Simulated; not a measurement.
Start of a relaxation of a bare Pd wire along [111], 19 atoms a period:

```
CELL_PARAMETERS angstrom
     17.50000     0.00000     0.00000
      0.00000    17.00000     0.00000
      0.00000     0.00000     6.82428
ATOMIC_POSITIONS crystal
  Pd 0.31617 0.50000 0.66667
  Pd 0.36213 0.41806 0.00000
  Pd 0.36213 0.58194 0.00000
  Pd 0.40809 0.33612 0.33333
  Pd 0.40809 0.50000 0.33333
  Pd 0.40809 0.66388 0.33333
  Pd 0.45404 0.41806 0.66667
  Pd 0.45404 0.58194 0.66667
  Pd 0.50000 0.33612 0.00000
  Pd 0.50000 0.50000 0.00000
  Pd 0.50000 0.66388 0.00000
  Pd 0.54596 0.41806 0.33333
  Pd 0.54596 0.58194 0.33333
  Pd 0.59191 0.33612 0.66667
  Pd 0.59191 0.50000 0.66667
  Pd 0.59191 0.66388 0.66667
  Pd 0.63787 0.41806 0.00000
  Pd 0.63787 0.58194 0.00000
  Pd 0.68383 0.50000 0.33333
```

Computed with PBE (plane waves to 420 eV, PAW). Mesh 1×1×10. No spin polarisation, so a magnetic state wasn't tested. One-dimensional cell, images about 11 Å apart. An idealised model, cut from the bulk lattice. Fermi–Dirac width 0.05 eV. Atoms and the period are free.

Q: What does it relax into, and how much energy is released?

A: The free energy falls by 0.991 eV a period.

```
CELL_PARAMETERS angstrom
     17.50000     0.00000     0.00000
      0.00000    17.00000     0.00000
      0.00000     0.00000     6.64895
ATOMIC_POSITIONS crystal
  Pd 0.32580 0.50000 0.66950
  Pd 0.36332 0.41876 0.00000
  Pd 0.36332 0.58124 0.00000
  Pd 0.41290 0.34470 0.33050
  Pd 0.40513 0.50000 0.33236
  Pd 0.41290 0.65530 0.33050
  Pd 0.45257 0.41543 0.66764
  Pd 0.45257 0.58457 0.66764
  Pd 0.50000 0.33753 0.00000
  Pd 0.50000 0.50000 0.00000
  Pd 0.50000 0.66247 0.00000
  Pd 0.54743 0.41543 0.33236
  Pd 0.54743 0.58457 0.33236
  Pd 0.58710 0.34470 0.66950
  Pd 0.59487 0.50000 0.66764
  Pd 0.58710 0.65530 0.66950
  Pd 0.63668 0.41876 0.00000
  Pd 0.63668 0.58124 0.00000
  Pd 0.67420 0.50000 0.33050
```
